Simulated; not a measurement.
Worked calculations on one periodic cell of amorphous Al₄₈O₃₆N₂₄: Al48O36N24, 108 atoms, volume 1176.6 Å³, made by a melt-quench on the CHGNet potential and relaxed with DFT. O and N atoms were pushed apart under 1.9 Å during the dynamics, to hinder bonds among them. It is a model cell: composition and starting density were chosen by hand, and all elements were melted together. Cycles of charging were run to anneal it. Computed with PBE, scalar-relativistic without spin-orbit coupling (plane waves to 420 eV, PAW). Sampling: a 2×2×2 Γ-centred mesh; Fermi-Dirac width 0.02 eV; no spin polarisation. Its volume was relaxed, its shape was held as a cube, and it stands at a mean pressure of 0.0 GPa with stress components up to 1.6 GPa; the relaxation ran on the zone centre alone. Its density went from a set 3.16 to 3.11 g/cm³. The cell is small and was quenched far faster than a real film, so it is one sample of the glass.

Q: Count formal charges (Al +3, O -2, N -3). What does the count lead one to expect at the Fermi level, and what does the calculation give?

A: 48 × (+3) + 36 × (-2) + 24 × (-3) = 0. The charges balance, so the anion-derived valence states can be full and a gap can open. On this mesh the highest filled and lowest empty level lie 2.41 eV apart, the PBE gap of this cell, with a localised state at one edge or both.

Four energies for a hole at PBE on the zone centre alone (charged cells in a uniform background, spin-polarised): neutral at the neutral geometry -55576.767 eV; charged at the neutral geometry -55583.298 eV; charged and relaxed -55583.591 eV; neutral at the charged geometry -55576.138 eV.

Q: Find the two relaxation energies and their sum, the reorganisation energy.

A: On charging: -55583.298 − (-55583.591) = 0.293 eV. On discharging: -55576.138 − (-55576.767) = 0.629 eV. The sum is 0.922 eV. The carrier's level spreads over 3 of the 108 atoms' worth, so it counts as localised, most on one N atom with neighbours Al 1.80 Å, Al 1.80 Å, Al 1.82 Å (neutral geometry). The values are uncorrected: the image energy of a point charge in this cell, 2.84 × 14.40 / (2 × 10.6) = 1.9 eV before screening, is screened by electrons alone at the fixed geometry and by ions too after relaxing, and the carrier can be spread before it relaxes, so each term can be off by up to that value times 1/ε∞, some tenths of an eV. PBE's self-interaction favours spread-out carriers, so a hybrid can localise more.
